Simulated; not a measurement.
Subject: the energy of one form of SnS over another. The value is E(A) − E(B), in meV per atom.

A: SnS (rock salt, Fm-3m), 2 atoms in the cell; this is a cell whose start was taken from, or built on, an entry of a structure database, and that this text hasn't matched to a measured one, k-point mesh 10×10×10 on the run's own vectors.
```yaml
crystal:
  lattice:
    - [0.00000, 2.88628, 2.88628]
    - [2.88628, 0.00000, 2.88628]
    - [2.88628, 2.88628, 0.00000]
  atoms:
    - { symbol: Sn, position: [0.50000, 0.50000, 0.50000] }
    - { symbol: S, position: [0.00000, 0.00000, 0.00000] }
```

B: SnS (Pnma), 8 atoms in the cell, k-point mesh 8×8×4 on the run's own vectors.
```yaml
crystal:
  lattice:
    - [0.00000, 3.99871, 0.00000]
    - [0.00000, 0.00000, 4.26330]
    - [11.14948, 0.00000, 0.00000]
  atoms:
    - { symbol: Sn, position: [0.25000, 0.38745, 0.61833] }
    - { symbol: Sn, position: [0.75000, 0.61255, 0.38167] }
    - { symbol: Sn, position: [0.75000, 0.88745, 0.88167] }
    - { symbol: Sn, position: [0.25000, 0.11255, 0.11833] }
    - { symbol: S, position: [0.25000, 0.02522, 0.35298] }
    - { symbol: S, position: [0.75000, 0.97478, 0.64702] }
    - { symbol: S, position: [0.75000, 0.52522, 0.14702] }
    - { symbol: S, position: [0.25000, 0.47478, 0.85298] }
```

All numbers come from an electronic-structure code, plane waves with PAW, its PAW set soft_1, cutoff 420 eV. The structures are at rest with PBE+D3(BJ); other levels are single points on them. HSE06 runs on coarser k-point meshes, mended by the PBE difference between the two meshes. Neutral cells; Fermi-Dirac smearing of at most 0.05 eV in the solids, energies taken to zero width. The lattices are those relaxed with PBE+D3(BJ), so at other levels the solids can be strained, which adds to the spread. A dispersion term (D3(BJ), or D4 for r2SCAN) was computed beside these levels and is taken off wherever the name lacks it. No zero-point or thermal terms. No structure search was made; lower ones may exist. Spin-orbit coupling is left out. No phonons were computed, so the higher form may be unstable once its symmetry is let go.

### Question
Estimate the value that HSE06 returns for this input.

### Answer
88 meV/atom for A less B, so SnS (Pnma) (B) lies lower.

### Question
How does the value move with the functional?

### Answer
| Level | value (meV/atom) | less HSE06 |
|---|---|---|
| PBE+D3(BJ) | 45 | -43 |

The levels shown span 43 meV/atom, from PBE+D3(BJ) (45) to HSE06 (88).
